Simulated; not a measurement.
BaSnO3 (Pm-3m) under uniaxial stress along [111] (compression positive): electron conductivity mass by PBEsol with spin-orbit coupling, rigid bands (plane waves, PAW). The unloaded cell, whose axes the loads refer to:

BaSnO₃ is modelled in the cubic space group Pm-3m (No. 221), the cubic perovskite structure, Pearson symbol cP5. Cell: a = b = c = 4.122 Å, α = β = γ = 90.00°. Ba on 1b is coordinated by 12 O at 2.915 Å (cuboctahedral). Sn on 1a sees 6 O at 2.061 Å (octahedral). O on 3d has 2 Sn at 2.061 Å and 4 Ba at 2.915 Å (octahedral). (Neighbours: up to the widest gap in distance over summed covalent radii, below 1.35, at either atom; cation-cation and far metal-metal contacts left out.)

| uniaxial stress along [111] (compression positive) (GPa) | volume per atom (Å³) | electron conductivity mass (mₑ) |
|---|---|---|
| -2 | 14.07 | 0.166 |
| -1 | 14.04 | ? |
| 0 | 14.01 | 0.170 |
| 1 | 13.98 | 0.172 |
| 2 | 13.95 | 0.173 |

**Question.** Fit a straight line to ln(electron conductivity mass) against the load over the rows given, and predict the row at -1 GPa.

**Answer.** The means are x̄ = 0.250 GPa and ȳ = -1.7706; Σ(x − x̄)(y − ȳ) = 0.09296 and Σ(x − x̄)² = 8.750, so the slope is 1.06 % per GPa, and the rows given lie within 0.24 % of the line. At -1 GPa the line gives 0.168 mₑ; the calculation gives 0.168 mₑ, 0.010 % from it.

Masses are for dilute carriers at 300 K, harmonic means over directions unless an axis is named. Stresses and pressures are the targets of the relaxation. The structure type is held at every load. Geometry: cell and atoms relaxed with PBEsol.
